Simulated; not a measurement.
H on the 1x1 (100) surface of rock-salt TiC (cut with top plane C + Ti), one in a 2x2 cell, energies for each (37.6 Å²). Energies are against ½ H2(g), without zero-point or thermal terms; each row is named by its start.

Host crystal: rock-salt TiC, a metal or without a clear band gap (PBE).

Computed with PBE (plane waves to 420 eV, PAW).

Model: 33-atom slab, 6.6 Å thick at the start under the adsorbate (thin: gaps and levels are the slab's own), 5x5x1 mesh, Fermi-Dirac 0.1 eV, dipole correction, 16 atoms held, the rest relaxed; each run with such symmetry as its start has; no spin, no spin-orbit, no U, no dispersion correction.

A negative adsorption energy means that the adsorbate is more stable on the surface than in its reference. Starts that drift may end in the same place. Heights count from the host atoms within 0.3 Å of the top one.

```csv
starting site,E_ads (eV),height (Å),nearest host atom (Å),bonded to,Δ work function (eV),lateral drift (Å)
top C,-0.47,1.24,C 1.12,C,-0.69,0.0
top Ti,1.64,1.85,Ti 1.79,Ti,1.25,0.0
hollow C-C-Ti-Ti,0.54,0.78,C 1.66,2 Ti,-0.28,0.0
bridge C-Ti (span 2.2 Å),-0.47,1.24,C 1.13,C,-0.69,1.0
```
